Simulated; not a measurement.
A structure of CaF2-ML on CaF2-ML on CaF2-ML on CaF2-ML on CaF2-ML (facing atoms over hollows or bridges; CaF2-ML a predicted or substrate-bound sheet, here free) off equilibrium:

```
CELL_PARAMETERS angstrom
      3.59184     0.00000     0.00000
     -1.79592     3.11062     0.00000
      0.00000     0.00000    39.90000
ATOMIC_POSITIONS crystal
  F  0.66667 0.33333 0.22556
  Ca 0.00000 0.00000 0.24937
  F  0.33333 0.66667 0.27318
  F  0.66667 0.33333 0.35088
  Ca 0.00000 0.00000 0.37469
  F  0.33333 0.66667 0.39850
  F  0.66667 0.33333 0.47619
  Ca 0.00000 0.00000 0.50000
  F  0.33333 0.66667 0.52381
  F  0.66667 0.33333 0.60150
  Ca 0.00000 0.00000 0.62531
  F  0.33333 0.66667 0.64912
  F  0.66667 0.33333 0.72682
  Ca 0.00000 0.00000 0.75063
  F  0.33333 0.66667 0.77444
```

All values below come from PBE+D3(BJ) (plane waves to 420 eV, PAW). Scalar-relativistic, without spin–orbit coupling. Its k-point mesh 9×9×1, Fermi–Dirac width 0.01 eV. A dipole correction is on.

What forces act on the atoms (eV/Å, in the order given)?


```csv
atom,Fx,Fy,Fz
F1,0.000,0.000,-0.076
Ca2,0.000,0.000,0.043
F3,0.000,0.000,0.102
F4,0.000,0.000,-0.099
Ca5,0.000,0.000,0.002
F6,0.000,0.000,0.099
F7,0.000,0.000,-0.099
Ca8,0.000,0.000,0.000
F9,0.000,0.000,0.099
F10,0.000,0.000,-0.099
Ca11,0.000,0.000,-0.002
F12,0.000,0.000,0.099
F13,0.000,0.000,-0.102
Ca14,0.000,0.000,-0.043
F15,0.000,0.000,0.076
```
